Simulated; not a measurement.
A structure of MoTe2 on MoTe2 (MoTe2 trigonal-prismatic (1H); facing atoms over hollows or bridges) off equilibrium:

```xyz
6
Lattice="3.5036 0.0000 0.0000 -1.7518 3.0342 0.0000 0.0000 0.0000 28.3400" Properties=species:S:1:pos:R:3 pbc="T T T"
Te     1.7518     1.0114     9.0000
Mo     0.0000     2.0228    10.8100
Te     1.7518     1.0114    12.6200
Te     0.0000     0.0000    15.7200
Mo     1.7518     1.0114    17.5300
Te     0.0000     0.0000    19.3400
```

The numbers are results of PBE+D3(BJ) (plane waves to 420 eV, PAW), not measurements. No spin–orbit coupling; the runs are not spin-polarised. Its k-point mesh 9×9×1, Fermi–Dirac width 0.01 eV. A dipole correction is on.

### Question
What forces act on the atoms (eV/Å, in the order given)?

### Answer
```
atom     Fx     Fy      Fz
----  -----  -----  ------
Te1   0.000  0.000  -0.092
Mo2   0.000  0.000   0.052
Te3   0.000  0.000  -0.056
Te4   0.000  0.000  -0.006
Mo5   0.000  0.000   0.048
Te6   0.000  0.000   0.055
```
